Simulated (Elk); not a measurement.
## Convergence study of the k-point mesh for Ir (Fm-3m, 1 atom in the cell)

```yaml
crystal:
  lattice:
    - [0.00000, 1.91040, 1.91040]
    - [1.91040, 0.00000, 1.91040]
    - [1.91040, 1.91040, 0.00000]
  atoms:
    - { symbol: Ir, position: [0.00000, 0.00000, 0.00000] }
```

Computed with Elk with PBE, all-electron FP-LAPW, Elk's shipped species files, APW+lo basis with extra local orbitals.

Base settings: xctype = 20; rgkmax = 8; swidth = 0.00367493 Ha; ngridk = 15 15 15; gmaxvr = 14 1/bohr; nxlo = 2; lorbcnd = true; rmtscf = 0.86; lmaxi = 3; maxscl = 100.

The second cell is the first with its lattice scaled by 0.98.

Only quantities that move along the ladder and can be compared are tabulated.

Core times come from one kind of shared machine, to one figure; runs under 30 s give none.

The starting cell has typed, rounded lattice constants, without a prior relaxation at this level. Its lattice was rescaled by up to half a per cent. Spin polarisation is off. Values depend on the basis (sphere radii, cutoffs, local orbitals), which need not be converged.

```csv
ngridk,free energy less the last step's (meV/atom),energy of the compressed cell less the first (meV/atom),core time / last (rough)
3 3 3,1294.19,304.25,–
5 5 5,231.96,176.07,–
7 7 7,-71.32,130.47,–
9 9 9,-18.01,139.69,–
11 11 11,19.97,145.61,–
14 14 14,5.06,143.91,–
15 15 15,-6.00,141.19,–
17 17 17,-0.85,142.01,–
21 21 21,-0.58,141.98,0.3
26 26 26,-0.79,141.89,0.5
32 32 32,-0.26,142.00,0.8
35 35 35,0.00,141.83,1
```

Coarsest ngridk that holds the free energy within 2 meV/atom of the last step, with all finer ones: 17 17 17; the step before is off by 6.0 meV/atom.

Coarsest ngridk that holds the energy of the compressed cell less the first within 1 meV/atom of the last step, with all finer ones: 15 15 15; the step before is off by 2.1 meV/atom.

The energy difference between the two cells stays within 1 meV/atom of the last step's from 15 15 15 on, the total only from 17 17 17 on: much of the error is common to both cells and cancels.
